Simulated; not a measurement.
**A computed series for V2O5: pressure series**

The reference is V2O5 (space group Pmmn, No. 59; a = 3.5372 Å, b = 11.5145 Å, c = 4.3651 Å).

Cell and atoms are relaxed at each pressure.

Level of theory: PBEsol, no spin-orbit coupling.

Notes on the quantities. enthalpy: H = E + PV relative to the base's energy.

```json
[
 {"variant": "base", "volume per atom": "12.70 Å³", "band gap": "1.82 eV", "enthalpy": "–"},
 {"variant": "P = −1 GPa", "volume per atom": "14.07 Å³", "band gap": "2.08 eV", "enthalpy": "-0.08 eV/atom"},
 {"variant": "P = 0.3 GPa", "volume per atom": "12.56 Å³", "band gap": "1.77 eV", "enthalpy": "+0.02 eV/atom"},
 {"variant": "P = 0.7 GPa", "volume per atom": "12.39 Å³", "band gap": "1.71 eV", "enthalpy": "+0.05 eV/atom"},
 {"variant": "P = 1.5 GPa", "volume per atom": "12.14 Å³", "band gap": "1.61 eV", "enthalpy": "+0.12 eV/atom"},
 {"variant": "P = 3 GPa", "volume per atom": "11.83 Å³", "band gap": "1.47 eV", "enthalpy": "+0.23 eV/atom"},
 {"variant": "P = 5 GPa", "volume per atom": "11.55 Å³", "band gap": "1.36 eV", "enthalpy": "+0.37 eV/atom"},
 {"variant": "P = 7.5 GPa", "volume per atom": "11.30 Å³", "band gap": "1.26 eV", "enthalpy": "+0.55 eV/atom"},
 {"variant": "P = 10 GPa", "volume per atom": "11.10 Å³", "band gap": "1.19 eV", "enthalpy": "+0.73 eV/atom"}
]
```

Relaxations can't break the symmetry they start with, and stability was not tested. The seeded moments were lost for the base. No Hubbard U is applied, and the spin state is the run's own (V2O5 without spin polarisation).
